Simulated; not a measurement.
Response to strain in Al2O3

Start from Al2O3 in the corundum structure (space group R-3c, No. 167; a = 4.7292 Å, c = 12.8916 Å (hexagonal axes)). Axes: x lies along a and z along c of the hexagonal cell.

Strains are applied to the cell and any free atomic positions relax.

Computed with LDA, no spin-orbit coupling.

Candidates:
(a) tensor shear ε_xz = +2.00 %
(b) tensor shear ε_xz = +1.20 %
(c) tensor shear ε_xz = +1.60 %
(d) tensor shear ε_xz = +0.80 %

Notes on the quantities. energy relative to the base: free energy F.

Task: Order them by energy relative to the base, highest first.

Result: (a) tensor shear ε_xz = +2.00 % (+6.3 meV/atom), (c) tensor shear ε_xz = +1.60 % (+4.1 meV/atom), (b) tensor shear ε_xz = +1.20 % (+2.3 meV/atom), (d) tensor shear ε_xz = +0.80 % (+1.0 meV/atom)

No phonon test of stability was made.
